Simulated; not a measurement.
A set of cells, compared by their band gap.

Cell A: Cr2O3 (corundum, R-3c), 10 atoms in the cell; spin state with PBE: moments up on 2 and down on 2 atoms, net moment 0.0 μB a cell, k-point mesh 8×8×8 on the run's own vectors.
```yaml
crystal:
  lattice:
    - [-2.46910, 4.27660, 0.00000]
    - [-4.93819, 0.00000, 0.00000]
    - [-2.46910, 1.42553, 4.60164]
  atoms:
    - { symbol: Cr, position: [0.34525, 0.34525, 0.96424] }
    - { symbol: Cr, position: [0.65475, 0.65475, 0.03576] }
    - { symbol: Cr, position: [0.15475, 0.15475, 0.53576] }
    - { symbol: Cr, position: [0.84525, 0.84525, 0.46424] }
    - { symbol: O, position: [0.25000, 0.56146, 0.25000] }
    - { symbol: O, position: [0.75000, 0.43854, 0.75000] }
    - { symbol: O, position: [0.56146, 0.93854, 0.25000] }
    - { symbol: O, position: [0.43854, 0.06146, 0.75000] }
    - { symbol: O, position: [0.93854, 0.25000, 0.25000] }
    - { symbol: O, position: [0.06146, 0.75000, 0.75000] }
```
Directions of the spins with PBE, in the order of the atoms (0 for none): - + + - 0 0 0 0 0 0.

Cell B: Cr2O3 (corundum, R-3c), 10 atoms in the cell; spin state with PBE: moments up on 2 and down on 2 atoms, net moment 0.0 μB a cell, k-point mesh 8×8×8 on the run's own vectors.
```
Cr2O3
1.0
   -2.51768     4.36075     0.00000
   -5.03536     0.00000     0.00000
   -2.51768     1.45358     4.46213
Cr O
4 6
Direct
  0.34646   0.34646   0.96062
  0.65354   0.65354   0.03938
  0.15354   0.15354   0.53938
  0.84646   0.84646   0.46062
  0.25000   0.55713   0.25000
  0.75000   0.44287   0.75000
  0.55713   0.94287   0.25000
  0.44287   0.05713   0.75000
  0.94287   0.25000   0.25000
  0.05713   0.75000   0.75000
```
Directions of the spins with PBE, in the order of the atoms (0 for none): - - + + 0 0 0 0 0 0.

Cell C: Fe2O3 (corundum, R-3c), 10 atoms in the cell; spin state with PBE: moments up on 2 and down on 2 atoms, net moment 0.0 μB a cell, k-point mesh 8×8×8 on the run's own vectors.
```yaml
crystal:
  lattice:
    - [-2.52140, 4.36720, 0.00000]
    - [-5.04281, 0.00000, 0.00000]
    - [-2.52140, 1.45573, 4.62327]
  atoms:
    - { symbol: Fe, position: [0.85861, 0.85861, 0.42416] }
    - { symbol: Fe, position: [0.14139, 0.14139, 0.57584] }
    - { symbol: Fe, position: [0.64139, 0.64139, 0.07584] }
    - { symbol: Fe, position: [0.35861, 0.35861, 0.92416] }
    - { symbol: O, position: [0.43745, 0.06255, 0.75000] }
    - { symbol: O, position: [0.56255, 0.93745, 0.25000] }
    - { symbol: O, position: [0.06255, 0.75000, 0.75000] }
    - { symbol: O, position: [0.93745, 0.25000, 0.25000] }
    - { symbol: O, position: [0.75000, 0.43745, 0.75000] }
    - { symbol: O, position: [0.25000, 0.56255, 0.25000] }
```
Directions of the spins with PBE, in the order of the atoms (0 for none): - + + - 0 0 0 0 0 0.

Cell D: Fe2O3 (corundum, R-3c), 10 atoms in the cell; spin state with PBE: moments up on 2 and down on 2 atoms, net moment 0.0 μB a cell, k-point mesh 8×8×8 on the run's own vectors.
```xyz
10
Lattice="-2.5036 4.3363 0.0000 -5.0072 0.0000 0.0000 -2.5036 1.4454 4.6229" Properties=species:S:1:pos:R:3 pbc="T T T"
Fe    -7.5107     4.3363     1.9965
Fe    -2.5036     1.4454     2.6264
Fe    -5.0072     2.8909     0.3149
Fe    -5.0072     2.8909     4.3080
O     -3.2791     2.9931     3.4672
O     -6.7352     2.7887     1.1557
O     -5.7827     1.3433     3.4672
O     -4.2316     4.4385     1.1557
O     -5.9597     4.3363     3.4672
O     -4.0546     1.4454     1.1557
```
Directions of the spins with PBE, in the order of the atoms (0 for none): + + - - 0 0 0 0 0 0.

All numbers come from an electronic-structure code, plane waves with PAW, the program's default PAW set, cutoff 500 eV. The structures are at rest with PBE; other levels are single points on them. Neutral cells; Fermi-Dirac smearing of at most 0.05 eV in the solids, energies taken to zero width. The lattices are those relaxed with PBE, so at other levels the solids can be strained. The structures are the rest points that the relaxations reached, not proven lowest. No Hubbard U is applied. Cells A and D have the antiferromagnetic orders known for the ground states of Cr2O3 and Fe2O3. B and C don't: B is Cr2O3 in the order of Fe2O3, and C is Fe2O3 in the order of Cr2O3. No search over spin orders was made beyond those shown. A dispersion term ran beside these levels; it doesn't touch the electrons. Gaps are highest filled to lowest empty Kohn-Sham level on the run's k-point mesh, states of defects and surfaces included; edges off the mesh make the true gap smaller, and under 0.08 eV counts as none; a gap is called direct where the least direct separation is within 0.02 eV of it.

What does r2SCAN give for the band gap of each cell (eV)?


```
system  r2SCAN
------  ------
A         2.55
B         2.34
C         1.29
D         1.56
```

With r2SCAN the value is lowest for C and highest for A.
